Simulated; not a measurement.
Consider the energy of the reaction between neutral defects in SiC (4H, P6₃mc). Reaction: cell B + Si (diamond) → cell A. The sign is products less reactants.

Cell A: a supercell of 72 sites of SiC (4H, P6₃mc) with Mo off the lattice sites (6 Si at 2.20–2.50 Å and 6 C at 2.21–2.32 Å); spin state with PBE: run without spin, k-point mesh 3×3×2.
```yaml
crystal:
  lattice:
    - [9.28236, 0.00000, 0.00000]
    - [-4.64118, 8.03876, 0.00000]
    - [0.00000, 0.00000, 10.12934]
  atoms:
    - { symbol: Si, position: [0.22210, 0.11077, 0.93904] }
    - { symbol: Si, position: [0.10995, 0.22162, 0.43687] }
    - { symbol: Si, position: [0.99991, 0.00007, 0.68856] }
    - { symbol: Si, position: [0.00039, 0.99960, 0.18861] }
    - { symbol: C, position: [0.22209, 0.11142, 0.75080] }
    - { symbol: C, position: [0.10948, 0.22138, 0.24996] }
    - { symbol: C, position: [0.99986, 0.00012, 0.50097] }
    - { symbol: C, position: [0.00012, 0.99987, 0.00129] }
    - { symbol: Si, position: [0.22210, 0.44461, 0.93904] }
    - { symbol: Si, position: [0.11069, 0.55467, 0.43828] }
    - { symbol: Si, position: [0.99991, 0.33312, 0.68856] }
    - { symbol: Si, position: [0.00039, 0.33407, 0.18861] }
    - { symbol: C, position: [0.22209, 0.44394, 0.75080] }
    - { symbol: C, position: [0.11164, 0.55658, 0.25067] }
    - { symbol: C, position: [0.99986, 0.33302, 0.50097] }
    - { symbol: C, position: [0.00012, 0.33353, 0.00129] }
    - { symbol: Si, position: [0.22223, 0.77775, 0.93970] }
    - { symbol: Si, position: [0.11069, 0.88929, 0.43828] }
    - { symbol: Si, position: [0.00209, 0.66768, 0.69450] }
    - { symbol: Si, position: [0.00344, 0.66836, 0.18689] }
    - { symbol: C, position: [0.22223, 0.77775, 0.75526] }
    - { symbol: C, position: [0.11164, 0.88834, 0.25067] }
    - { symbol: C, position: [0.01238, 0.67283, 0.50894] }
    - { symbol: C, position: [0.00118, 0.66723, 0.00016] }
    - { symbol: Si, position: [0.55537, 0.11077, 0.93904] }
    - { symbol: Si, position: [0.42981, 0.19292, 0.44276] }
    - { symbol: Si, position: [0.33230, 0.99789, 0.69450] }
    - { symbol: Si, position: [0.33163, 0.99655, 0.18689] }
    - { symbol: C, position: [0.55604, 0.11143, 0.75080] }
    - { symbol: C, position: [0.43640, 0.20609, 0.24804] }
    - { symbol: C, position: [0.32715, 0.98760, 0.50894] }
    - { symbol: C, position: [0.33275, 0.99880, 0.00016] }
    - { symbol: Si, position: [0.55556, 0.44442, 0.93888] }
    - { symbol: Si, position: [0.42981, 0.57017, 0.44276] }
    - { symbol: Si, position: [0.33405, 0.33366, 0.68732] }
    - { symbol: Si, position: [0.32982, 0.33155, 0.18675] }
    - { symbol: C, position: [0.55556, 0.44442, 0.74974] }
    - { symbol: C, position: [0.43640, 0.56358, 0.24804] }
    - { symbol: C, position: [0.33021, 0.33175, 0.49888] }
    - { symbol: C, position: [0.33381, 0.33355, 0.00054] }
    - { symbol: Si, position: [0.55537, 0.77788, 0.93904] }
    - { symbol: Si, position: [0.44531, 0.88929, 0.43828] }
    - { symbol: Si, position: [0.33230, 0.66768, 0.69450] }
    - { symbol: Si, position: [0.33163, 0.66836, 0.18689] }
    - { symbol: C, position: [0.55604, 0.77790, 0.75080] }
    - { symbol: C, position: [0.44340, 0.88834, 0.25067] }
    - { symbol: C, position: [0.32715, 0.67283, 0.50894] }
    - { symbol: C, position: [0.33275, 0.66723, 0.00016] }
    - { symbol: Si, position: [0.88890, 0.11109, 0.93901] }
    - { symbol: Si, position: [0.77836, 0.22162, 0.43687] }
    - { symbol: Si, position: [0.66686, 0.00007, 0.68856] }
    - { symbol: Si, position: [0.66591, 0.99960, 0.18861] }
    - { symbol: C, position: [0.88890, 0.11109, 0.75063] }
    - { symbol: C, position: [0.77860, 0.22138, 0.24996] }
    - { symbol: C, position: [0.66696, 0.00012, 0.50097] }
    - { symbol: C, position: [0.66646, 0.99987, 0.00129] }
    - { symbol: Si, position: [0.88921, 0.44461, 0.93904] }
    - { symbol: Si, position: [0.80706, 0.57017, 0.44276] }
    - { symbol: Si, position: [0.66632, 0.33366, 0.68732] }
    - { symbol: Si, position: [0.66843, 0.33155, 0.18675] }
    - { symbol: C, position: [0.88856, 0.44394, 0.75080] }
    - { symbol: C, position: [0.79389, 0.56359, 0.24804] }
    - { symbol: C, position: [0.66823, 0.33175, 0.49887] }
    - { symbol: C, position: [0.66644, 0.33355, 0.00054] }
    - { symbol: Si, position: [0.88921, 0.77788, 0.93904] }
    - { symbol: Si, position: [0.77837, 0.89003, 0.43687] }
    - { symbol: Si, position: [0.66632, 0.66593, 0.68732] }
    - { symbol: Si, position: [0.66844, 0.67016, 0.18675] }
    - { symbol: C, position: [0.88856, 0.77790, 0.75080] }
    - { symbol: C, position: [0.77860, 0.89050, 0.24996] }
    - { symbol: C, position: [0.66824, 0.66977, 0.49888] }
    - { symbol: C, position: [0.66644, 0.66617, 0.00054] }
    - { symbol: Mo, position: [0.55556, 0.44442, 0.35597] }
```

Cell B: a supercell of 72 sites of SiC (4H, P6₃mc) with Mo on a Si site (4 C at 2.03 Å); spin state with PBE: net moment 2.0 μB a cell, k-point mesh 3×3×2.
```yaml
crystal:
  lattice:
    - [9.28236, 0.00000, 0.00000]
    - [-4.64118, 8.03876, 0.00000]
    - [0.00000, 0.00000, 10.12934]
  atoms:
    - { symbol: Si, position: [0.22154, 0.10976, 0.93799] }
    - { symbol: Si, position: [0.10908, 0.22001, 0.43789] }
    - { symbol: Si, position: [0.00012, 0.99988, 0.68811] }
    - { symbol: Si, position: [0.00001, 0.99999, 0.18818] }
    - { symbol: C, position: [0.22128, 0.10922, 0.75116] }
    - { symbol: C, position: [0.11119, 0.22213, 0.24984] }
    - { symbol: C, position: [0.00010, 0.99990, 0.50074] }
    - { symbol: C, position: [0.99994, 0.00006, 0.00107] }
    - { symbol: Si, position: [0.22182, 0.44424, 0.93784] }
    - { symbol: Si, position: [0.10908, 0.55573, 0.43789] }
    - { symbol: Si, position: [0.00003, 0.33335, 0.68782] }
    - { symbol: Si, position: [0.00006, 0.33337, 0.18802] }
    - { symbol: C, position: [0.22191, 0.44429, 0.75003] }
    - { symbol: C, position: [0.11119, 0.55573, 0.24984] }
    - { symbol: C, position: [0.99992, 0.33329, 0.50026] }
    - { symbol: C, position: [0.99989, 0.33328, 0.00066] }
    - { symbol: Si, position: [0.22154, 0.77846, 0.93799] }
    - { symbol: Si, position: [0.11111, 0.88889, 0.43799] }
    - { symbol: Si, position: [0.00012, 0.66690, 0.68811] }
    - { symbol: Si, position: [0.00001, 0.66668, 0.18818] }
    - { symbol: C, position: [0.22128, 0.77872, 0.75116] }
    - { symbol: C, position: [0.11111, 0.88889, 0.25001] }
    - { symbol: C, position: [0.00010, 0.66686, 0.50074] }
    - { symbol: C, position: [0.99994, 0.66654, 0.00107] }
    - { symbol: Si, position: [0.55545, 0.11106, 0.93803] }
    - { symbol: Si, position: [0.44427, 0.22001, 0.43789] }
    - { symbol: Si, position: [0.33310, 0.99988, 0.68811] }
    - { symbol: Si, position: [0.33332, 0.99999, 0.18818] }
    - { symbol: C, position: [0.55548, 0.11108, 0.74980] }
    - { symbol: C, position: [0.44427, 0.22213, 0.24984] }
    - { symbol: C, position: [0.33314, 0.99990, 0.50074] }
    - { symbol: C, position: [0.33346, 0.00006, 0.00107] }
    - { symbol: Si, position: [0.55576, 0.44424, 0.93784] }
    - { symbol: Mo, position: [0.44444, 0.55556, 0.43553] }
    - { symbol: Si, position: [0.33232, 0.33131, 0.69069] }
    - { symbol: Si, position: [0.33244, 0.33154, 0.18526] }
    - { symbol: C, position: [0.55571, 0.44429, 0.75003] }
    - { symbol: C, position: [0.44444, 0.55556, 0.23459] }
    - { symbol: C, position: [0.32626, 0.31918, 0.50514] }
    - { symbol: C, position: [0.33252, 0.33170, 0.99839] }
    - { symbol: Si, position: [0.55576, 0.77818, 0.93784] }
    - { symbol: Si, position: [0.44427, 0.89092, 0.43789] }
    - { symbol: Si, position: [0.33232, 0.66768, 0.69069] }
    - { symbol: Si, position: [0.33244, 0.66756, 0.18526] }
    - { symbol: C, position: [0.55571, 0.77809, 0.75003] }
    - { symbol: C, position: [0.44427, 0.88881, 0.24984] }
    - { symbol: C, position: [0.32626, 0.67374, 0.50514] }
    - { symbol: C, position: [0.33252, 0.66748, 0.99839] }
    - { symbol: Si, position: [0.88894, 0.11106, 0.93803] }
    - { symbol: Si, position: [0.77778, 0.22222, 0.43783] }
    - { symbol: Si, position: [0.66665, 0.99997, 0.68782] }
    - { symbol: Si, position: [0.66663, 0.99994, 0.18802] }
    - { symbol: C, position: [0.88892, 0.11108, 0.74980] }
    - { symbol: C, position: [0.77778, 0.22222, 0.24991] }
    - { symbol: C, position: [0.66671, 0.00008, 0.50026] }
    - { symbol: C, position: [0.66672, 0.00011, 0.00066] }
    - { symbol: Si, position: [0.88894, 0.44455, 0.93803] }
    - { symbol: Si, position: [0.77999, 0.55573, 0.43789] }
    - { symbol: Si, position: [0.66665, 0.33335, 0.68782] }
    - { symbol: Si, position: [0.66663, 0.33337, 0.18802] }
    - { symbol: C, position: [0.88892, 0.44452, 0.74980] }
    - { symbol: C, position: [0.77787, 0.55573, 0.24984] }
    - { symbol: C, position: [0.66671, 0.33329, 0.50026] }
    - { symbol: C, position: [0.66672, 0.33328, 0.00066] }
    - { symbol: Si, position: [0.89024, 0.77846, 0.93799] }
    - { symbol: Si, position: [0.77999, 0.89092, 0.43789] }
    - { symbol: Si, position: [0.66869, 0.66768, 0.69069] }
    - { symbol: Si, position: [0.66846, 0.66756, 0.18526] }
    - { symbol: C, position: [0.89078, 0.77872, 0.75116] }
    - { symbol: C, position: [0.77787, 0.88881, 0.24984] }
    - { symbol: C, position: [0.68082, 0.67374, 0.50514] }
    - { symbol: C, position: [0.66830, 0.66748, 0.99839] }
```

Reference: Si (diamond, Fd-3m), 2 atoms in the cell, k-point mesh 10×10×10 on the run's own vectors. Conventional cell: a = b = c = 5.470 Å, α = β = γ = 90.00°.

All numbers come from an electronic-structure code, plane waves with PAW, the program's default PAW set, cutoff 420 eV, 500 eV for r2SCAN. The structures are at rest with PBE, within the held lattices; other levels are single points on them. HSE06 runs on coarser k-point meshes, mended by the PBE difference between the two meshes. Neutral cells; Fermi-Dirac smearing of at most 0.05 eV in the solids, energies taken to zero width. The lattices are those relaxed with PBE, so at other levels the solids can be strained, which adds to the spread. Larger cells are relaxed from a start prepared with the learned potential CHGNet, on a coarser mesh till forces fall under 0.03 eV/Å, which some starts already meet. A dispersion term (D3(BJ), or D4 for r2SCAN) was computed beside these levels and is taken off wherever the name lacks it. The PAW files were made for PBE and serve at the other functionals too. Space groups of crystals are read within 0.01 Å. No zero-point or thermal terms. The structures are the rest points that the relaxations reached, not proven lowest. No search over spin orders was made beyond those shown. Values are for these cell sizes. Cell A has symmetry P3m1 within 0.02 Å and got no random move, so less symmetric positions, which may lie lower, weren't tried.

Problem. Estimate the value that HSE06 returns for this input.

Solution. 4.43 eV, for cell B + Si (diamond) → cell A.

Problem. List the value at the remaining levels and say how far they part.

Solution. 
```
Level   value (eV)  less HSE06
------  ----------  ----------
r2SCAN        4.90        0.47
```

The levels shown span 0.47 eV, from HSE06 (4.43) to r2SCAN (4.90).
